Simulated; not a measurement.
Defect migration in rock-salt LiF: interstitial Cu, charge state +1. Computed with PBE, PAW (plane waves to 420 eV).

Settings: 64 host sites, the relaxed PBE lattice, the Γ point alone, smearing 0.01 eV, spin-restricted, no image-charge correction. Static, classical nuclei. The charge state is imposed; whether it is stable for some Fermi level was not computed. Sites that were not tried may lie lower.

Barriers: single points on a 2×2×2 k-point mesh shifted by half a step at the bands' geometries.

Relaxed starting cell (atoms counted from 1):

```yaml
crystal:
  lattice:
    - [8.13647, 0.00000, 0.00000]
    - [0.00000, 8.13647, 0.00000]
    - [0.00000, 0.00000, 8.13647]
  atoms:
    - { symbol: Li, position: [0.89270, 0.89338, 0.89318] }
    - { symbol: Li, position: [0.00262, 0.00332, 0.50784] }
    - { symbol: Li, position: [0.00248, 0.50850, 0.00302] }
    - { symbol: Li, position: [0.00242, 0.50158, 0.50114] }
    - { symbol: Li, position: [0.50781, 0.00318, 0.00304] }
    - { symbol: Li, position: [0.50090, 0.00311, 0.50114] }
    - { symbol: Li, position: [0.50099, 0.50168, 0.00283] }
    - { symbol: Li, position: [0.50250, 0.50319, 0.50285] }
    - { symbol: F, position: [0.27798, 0.99045, 0.99096] }
    - { symbol: F, position: [0.25469, 0.00324, 0.50431] }
    - { symbol: F, position: [0.25465, 0.50464, 0.00285] }
    - { symbol: F, position: [0.25333, 0.50156, 0.50135] }
    - { symbol: F, position: [0.74285, 0.00437, 0.00420] }
    - { symbol: F, position: [0.74727, 0.00398, 0.50157] }
    - { symbol: F, position: [0.74701, 0.50218, 0.00365] }
    - { symbol: F, position: [0.75182, 0.50455, 0.50419] }
    - { symbol: Li, position: [0.99808, 0.27072, 0.27057] }
    - { symbol: Li, position: [0.00227, 0.25792, 0.74850] }
    - { symbol: Li, position: [0.00243, 0.74903, 0.25739] }
    - { symbol: Li, position: [0.02476, 0.72682, 0.72621] }
    - { symbol: Li, position: [0.50363, 0.25443, 0.25424] }
    - { symbol: Li, position: [0.49987, 0.25803, 0.74967] }
    - { symbol: Li, position: [0.49983, 0.75010, 0.25778] }
    - { symbol: Li, position: [0.50081, 0.75256, 0.75223] }
    - { symbol: F, position: [0.24815, 0.24884, 0.24831] }
    - { symbol: F, position: [0.25367, 0.25435, 0.75544] }
    - { symbol: F, position: [0.25376, 0.75539, 0.25418] }
    - { symbol: F, position: [0.25392, 0.74905, 0.74867] }
    - { symbol: F, position: [0.75470, 0.25445, 0.25418] }
    - { symbol: F, position: [0.74836, 0.25461, 0.74868] }
    - { symbol: F, position: [0.74852, 0.74921, 0.25434] }
    - { symbol: F, position: [0.76120, 0.76188, 0.76146] }
    - { symbol: Li, position: [0.27001, 0.99876, 0.27059] }
    - { symbol: Li, position: [0.25723, 0.00295, 0.74850] }
    - { symbol: Li, position: [0.25374, 0.50433, 0.25424] }
    - { symbol: Li, position: [0.25735, 0.50056, 0.74967] }
    - { symbol: Li, position: [0.74835, 0.00312, 0.25738] }
    - { symbol: Li, position: [0.72614, 0.02545, 0.72621] }
    - { symbol: Li, position: [0.74940, 0.50052, 0.25778] }
    - { symbol: Li, position: [0.75186, 0.50149, 0.75223] }
    - { symbol: F, position: [0.99099, 0.99166, 0.27763] }
    - { symbol: F, position: [0.00361, 0.00431, 0.74310] }
    - { symbol: F, position: [0.00248, 0.50457, 0.25507] }
    - { symbol: F, position: [0.00325, 0.50215, 0.74747] }
    - { symbol: F, position: [0.50387, 0.00317, 0.25507] }
    - { symbol: F, position: [0.50147, 0.00394, 0.74746] }
    - { symbol: F, position: [0.50094, 0.50163, 0.25374] }
    - { symbol: F, position: [0.50380, 0.50449, 0.75216] }
    - { symbol: Li, position: [0.27062, 0.27132, 0.99858] }
    - { symbol: Li, position: [0.25375, 0.25444, 0.50406] }
    - { symbol: Li, position: [0.25717, 0.74862, 0.00280] }
    - { symbol: Li, position: [0.25745, 0.75003, 0.50018] }
    - { symbol: Li, position: [0.74793, 0.25786, 0.00280] }
    - { symbol: Li, position: [0.74935, 0.25814, 0.50018] }
    - { symbol: Li, position: [0.72608, 0.72677, 0.02529] }
    - { symbol: Li, position: [0.75188, 0.75257, 0.50105] }
    - { symbol: F, position: [0.98977, 0.27868, 0.99097] }
    - { symbol: F, position: [0.00255, 0.25538, 0.50430] }
    - { symbol: F, position: [0.00369, 0.74354, 0.00420] }
    - { symbol: F, position: [0.00329, 0.74796, 0.50157] }
    - { symbol: F, position: [0.50395, 0.25533, 0.00285] }
    - { symbol: F, position: [0.50088, 0.25402, 0.50135] }
    - { symbol: F, position: [0.50149, 0.74770, 0.00365] }
    - { symbol: F, position: [0.50386, 0.75251, 0.50419] }
    - { symbol: Cu, position: [0.05595, 0.05664, 0.05473] }
```
Cell charge +1.

End state 1 differs by these moves (Å; atoms that move under 0.08 Å are left out):

```csv
atom,element,Δx,Δy,Δz
1,Li,0.00,0.00,1.78
2,Li,0.00,0.00,-0.08
9,F,0.00,0.00,0.19
17,Li,0.03,-0.10,-0.11
18,Li,-0.03,0.10,-0.11
19,Li,0.18,-0.18,0.18
20,Li,-0.18,0.18,0.18
31,F,0.10,0.10,-0.08
32,F,-0.10,-0.10,-0.08
33,Li,-0.10,0.03,-0.11
34,Li,0.10,-0.03,-0.11
37,Li,-0.18,0.18,0.18
38,Li,0.18,-0.18,0.18
41,F,0.10,0.10,-0.12
42,F,-0.10,-0.10,-0.12
55,Li,0.00,0.00,-0.37
57,F,0.00,0.00,0.19
65,Cu,0.00,0.00,-0.84
```

Problem. Predict the forward and backward barriers to end state 1 from PBE, PAW.

Solution. forward 0.19 eV, backward 0.19 eV; at the saddle point atom 1 has neighbours Cu at 2.16; 2 F at 1.73, F at 1.94 Å. The program found a first-order saddle point.
